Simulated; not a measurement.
A run: HfO2 with a change (x(Zr) = 0.25, 12 atoms, I4/mmm); plane-wave PAW DFT at the r2SCAN level (500 eV), scalar-relativistic without spin-orbit coupling.

Input:

Input:
```yaml
crystal:
  lattice:
    - [-2.5331074691, 2.5331074691, 5.0660528872]
    - [2.5331074691, -2.5331074691, 5.0660528872]
    - [2.5331074691, 2.5331074691, -5.0660528872]
  atoms:
    - { symbol: Hf, position: [0.75, 0.25, 0.5] }
    - { symbol: Hf, position: [0.25, 0.75, 0.5] }
    - { symbol: Zr, position: [0, 0, 0] }
    - { symbol: Hf, position: [0.5, 0.5, 0] }
    - { symbol: O, position: [0.6237850567, 0.1254703679, 0] }
    - { symbol: O, position: [0.1254703679, 0.6237850567, 0] }
    - { symbol: O, position: [0.8745296321, 0.8745296321, 0.4983146888] }
    - { symbol: O, position: [0.3762149433, 0.3762149433, 0.5016853112] }
    - { symbol: O, position: [0.3762149433, 0.8745296321, 0] }
    - { symbol: O, position: [0.8745296321, 0.3762149433, 0] }
    - { symbol: O, position: [0.6237850567, 0.6237850567, 0.4983146888] }
    - { symbol: O, position: [0.1254703679, 0.1254703679, 0.5016853112] }
basis: { ecutwfc: 500, ecutrho_ratio: 4, xc_grid: 4, fft_grid_basis: typed }
kpoints: { mp_grid: { grid: [9, 9, 9] } }
hamiltonian:
  xc: r2scan
  dispersion: none
  pseudopotentials: { kind: paw }
scf: { occupations: { method: fermi_dirac, width: 0.05 }, convergence: { dr2_threshold: 0.0000000012 } }
output: { forces: true, stress: true }
checkpoint: { write: state.ck, write_every: 1000 }
```

Output (explanatory and most iteration lines left out):

```
Pseudopotential: Hf, paw, valence charge 26
Pseudopotential: Zr, paw, valence charge 12
Pseudopotential: O, paw, valence charge 6
Crystal: 12 atoms, lattice volume = 130.028 Å³
Basis set: ecut = 500 eV, 3371 PW (Γ), exchange–correlation on 192×192×192 points (64 copies of the dense FFT grid, shifted against one another)
Bands: 81, of which v1, the nominal top of the filled ones, is band 69 counted from 1 (68 counted from 0)
Symmetry: 16 space group operations
Space group: I4/mmm (ITA 139), of the structure as read, at distance tolerance 5.1e-5 Å
k-points: 75 of 729
Functional: x = r2scan, c = r2scan; τ floored in thin density (d = 2e-4 eV/Å³)
SCF iter   1: F=—  HF=-55966.372531 eV  |F-HF|=—  |Δ(HF+E_count)|=         —  Δρ=1.27e-2  dr2=2.18e-1  dr2_τ=8.72e-1  ethr=1.77e-3  ⟨swp⟩=6.0  Hψ=19523  notcnv=0
SCF iter   2: F=—  HF=-55966.628576 eV  |F-HF|=—  |Δ(HF+E_count)|=   2.56e-1  Δρ=6.02e-3  dr2=3.91e-2  dr2_τ=6.28e-3  ethr=1.58e-4  ⟨swp⟩=2.0  Hψ=12825  notcnv=0  defer=300
SCF 1 converged in 10 iterations: F = -55966.626325 eV  dr2 = 3.67e-10
SCF converged after 10 iterations
Free energy (F): -55966.626325 eV
Internal energy: -55966.626325 eV  (E = F + TS)
E sigma→0 (E₀):  -55966.626325 eV
Fermi energy:    16.862903 eV
--- Forces (eV/Å), atoms counted from 1 ---
  atom   1  Hf    -0.00000000     0.00000000     0.00000000
  atom   2  Hf    -0.00000000    -0.00000000     0.00000000
  atom   3  Zr     0.00000000     0.00000000     0.00000000
  atom   4  Hf    -0.00000000     0.00000000     0.00000000
  atom   5  O     -0.00068862     0.00068862     0.00008177
  atom   6  O      0.00068862    -0.00068862     0.00008177
  atom   7  O      0.00068862     0.00068862    -0.00008177
  atom   8  O     -0.00068862    -0.00068862    -0.00008177
  atom   9  O      0.00068862    -0.00068862    -0.00008177
  atom  10  O     -0.00068862     0.00068862    -0.00008177
  atom  11  O      0.00068862     0.00068862     0.00008177
  atom  12  O     -0.00068862    -0.00068862     0.00008177
--- Stress (GPa, compression-positive) ---
       -0.008243      -0.000000       0.000000
       -0.000000      -0.008243       0.000000
        0.000000       0.000000       0.005479
  P = ⅓ Tr σ = -0.0037 GPa (-0.037 kbar)
```

Each cell is one ordered arrangement of few atoms, which overstates ordering effects compared with a random alloy. Spin-orbit coupling, missing from the scalar runs, can matter with Hf. No phonon test of stability was made. The cell was made from HfO2 by this change: x(Zr) = 0.25, 12 atoms, I4/mmm.
